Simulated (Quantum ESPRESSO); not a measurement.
# Convergence test for InRu3 (P6_3/mmc, 8 atoms in the cell)

```xyz
8
Lattice="5.6282 0.0000 0.0000 -2.8141 4.8742 0.0000 0.0000 0.0000 4.5330" Properties=species:S:1:pos:R:3 pbc="T T T"
In     2.8141     1.6247     1.1333
In     0.0000     3.2495     3.3998
Ru     0.0000     1.6109     1.1333
Ru     2.8141     3.2633     3.3998
Ru     4.2332     0.8054     3.3998
Ru    -1.4191     4.0687     1.1333
Ru     1.4191     4.0687     1.1333
Ru     1.3951     0.8054     3.3998
```
Moments meant for the start (each program seeds them in its own way; μB, in the order of the atoms In In Ru Ru Ru Ru Ru Ru): 0.0 0.0 2.0 2.0 2.0 2.0 2.0 2.0.

Method: LDA (PZ), GBRV 1.5 ultrasoft (LDA) pseudopotentials (plane waves; Quantum ESPRESSO).

The starting cell comes from a database of computed structures (which also holds hypothetical and non-ambient phases and stackings), without a prior relaxation at this level. The moments shrank to a small part of their start, a low-spin state that need not be the lowest. In the base run, with a pressure of about -16 GPa the cell is away from its equilibrium volume at this level.

Held fixed: ecutwfc = 40 Ry; ecutrho = 320 Ry; occupations = smearing; smearing = gaussian; degauss = 0.0073499 Ry; nspin = 2; potentials = {In: in_lda_v1.4.uspp.F.UPF, Ru: ru_lda_v1.2.uspp.F.UPF}; conv_thr = 1e-10 Ry; mixing_beta = 0.3.

The magnetic state is not the same in all runs (site moments differ, or a search went on to a lower state), so steps between rows are not convergence errors alone.

One setting was refined from run 1 to run 10; energies are per atom, relative to the last run.

```json
[
 {"run": "1", "ΔF (meV/atom)": "529.8", "pressure (GPa)": "-9.03", "largest force (eV/Å)": "0.425", "size of the net moment (μB/atom)": "0.50", "k-points": "1", "iterations": "15"},
 {"run": "2", "ΔF (meV/atom)": "859.2", "pressure (GPa)": "-6.81", "largest force (eV/Å)": "0.411", "size of the net moment (μB/atom)": "0.38", "k-points": "2", "iterations": "17"},
 {"run": "3", "ΔF (meV/atom)": "-36.9", "pressure (GPa)": "-17.32", "largest force (eV/Å)": "0.240", "size of the net moment (μB/atom)": "0.00", "k-points": "4", "iterations": "22"},
 {"run": "4", "ΔF (meV/atom)": "26.2", "pressure (GPa)": "-15.85", "largest force (eV/Å)": "0.166", "size of the net moment (μB/atom)": "0.00", "k-points": "6", "iterations": "22"},
 {"run": "5", "ΔF (meV/atom)": "7.8", "pressure (GPa)": "-16.07", "largest force (eV/Å)": "0.172", "size of the net moment (μB/atom)": "0.00", "k-points": "9", "iterations": "21"},
 {"run": "6", "ΔF (meV/atom)": "-0.69", "pressure (GPa)": "-15.97", "largest force (eV/Å)": "0.244", "size of the net moment (μB/atom)": "0.26", "k-points": "12", "iterations": "18"},
 {"run": "7", "ΔF (meV/atom)": "-3.2", "pressure (GPa)": "-16.25", "largest force (eV/Å)": "0.038", "size of the net moment (μB/atom)": "0.10", "k-points": "15", "iterations": "19"},
 {"run": "8", "ΔF (meV/atom)": "0.69", "pressure (GPa)": "-16.19", "largest force (eV/Å)": "0.092", "size of the net moment (μB/atom)": "0.12", "k-points": "28", "iterations": "19"},
 {"run": "9", "ΔF (meV/atom)": "0.62", "pressure (GPa)": "-16.05", "largest force (eV/Å)": "0.095", "size of the net moment (μB/atom)": "0.20", "k-points": "32", "iterations": "18"},
 {"run": "10", "ΔF (meV/atom)": "0.00", "pressure (GPa)": "-16.08", "largest force (eV/Å)": "0.105", "size of the net moment (μB/atom)": "0.20", "k-points": "50", "iterations": "18"}
]
```

Task: Read off the k-points column (counts after symmetry reduction) which keyword was swept, and work out meshes that fit these counts.

Result: This is not unique; one that fits is K_POINTS, over automatic 1 1 1 0 0 0, automatic 1 1 2 0 0 0, automatic 2 2 2 0 0 0, automatic 3 3 3 0 0 0, automatic 3 3 4 0 0 0, automatic 4 4 4 0 0 0, automatic 5 5 5 0 0 0, automatic 6 6 6 0 0 0, automatic 7 7 7 0 0 0, automatic 8 8 8 0 0 0.
